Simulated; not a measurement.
Band offset of MgSe/CdSe (001) on CdSe by the potential line-up, from a (001) superlattice of 6 double layers of MgSe and 6 of CdSe (both in the zinc blende type), in-plane lattice that of CdSe; the cell holds Mg6Se12Cd6 (MgSe and CdSe held in this type, which need not be the stable form). Offsets are the edge of CdSe less that of MgSe.

Values marked by level come from PBE (plane waves to 420 eV, PAW); HSE06 (plane waves to 420 eV, PAW). Geometries and values that name no level are of the first. No spin–orbit coupling; PBE gaps are too small against experiment. Its k-point mesh 6×6×1, Fermi–Dirac width 0.01 eV. HSE06 ran on meshes of its own (5×5×4, 5×5×3); its edges and gaps are taken over the mesh and over extra points off it, mostly where PBE has its edges.

```csv
quantity (eV),MgSe,CdSe
valence edge over the bulk's mean potential (HSE06),-0.343,-0.226
conduction edge over the same (HSE06),2.925,1.184
```

In the superlattice the mean electrostatic potential energy in CdSe lies +0.482 eV against that in MgSe (PBE).

### Question
Work out the offsets and the type of alignment.

### Answer
Valence: -0.226 − (-0.343) + (+0.482) = +0.60 eV. Conduction: 1.184 − (2.925) + (+0.482) = -1.26 eV. The junction is type I (straddling).
